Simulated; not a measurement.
Base system: TiAl (space group P4/mmm, No. 123; relaxed with 0.1 eV smearing).

```yaml
crystal:
  lattice:
    - [2.81271, 0.00000, 0.00000]
    - [0.00000, 2.81271, 0.00000]
    - [0.00000, 0.00000, 4.06160]
  atoms:
    - { symbol: Ti, position: [0.00000, 0.00000, 0.00000] }
    - { symbol: Al, position: [0.50000, 0.50000, 0.50000] }
```

Level of theory: Kohn–Sham DFT with the r2SCAN functional, run with PAW and 500 eV plane waves, scalar-relativistic without spin-orbit coupling.

Strains are applied to the cell and any free atomic positions relax.

One change was made to it. Results:

The pressure (mean of the normal stresses, compression positive) goes from zero to 1.9 GPa; the energy increases by 1.4 meV/atom.

### Question
Name the change that was made.
A) isotropic strain −1.50 %
B) isotropic strain −0.50 %
C) isotropic strain −2.00 %
D) isotropic strain −2.50 %

### Answer
B, isotropic strain −0.50 %. For comparison, the energy relative to the base in the other runs: isotropic strain −1.50 % gives +13 meV/atom; isotropic strain −2.50 % gives +37 meV/atom; isotropic strain −2.00 % gives +23 meV/atom.

Whether these cells are dynamically stable was not tested. All final runs are without spin polarisation.
